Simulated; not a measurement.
System: FeCo (Cmmm, No. 65; start mp-1225016; another space group than a measured phase of this formula). Method: PBEsol (plane waves, PAW).

Settings: plane-wave cutoff 500 eV, 24×24×14 k mesh (along the axes of the cell as run), Fermi–Dirac smearing 0.1 eV, spin-polarised start, scalar-relativistic PAW data made under PBE.

Cell (relaxed at this level):

```
CELL_PARAMETERS angstrom
      1.39073    -1.98893     0.00000
      1.39073     1.98893     0.00000
      0.00000     0.00000     3.94311
ATOMIC_POSITIONS crystal
  Fe 0.50000 0.50000 0.50000
  Co 0.00000 0.00000 0.00000
```

Task: Predict the magnetic moment (largest site, within a sphere).

Result: 
magnetic moment (largest site, within a sphere): 2.53 μB

The run finds no gap.

Note: the magnetic order was assumed, not searched for or taken from measurement; the relaxation could not lower the start's symmetry, so the cell can be a saddle point above a distorted one.

Moments are spin moments.

Static lattice: no zero-point or thermal effects.

A start named mp-… is a Materials Project structure, which can be a computed phase never made.
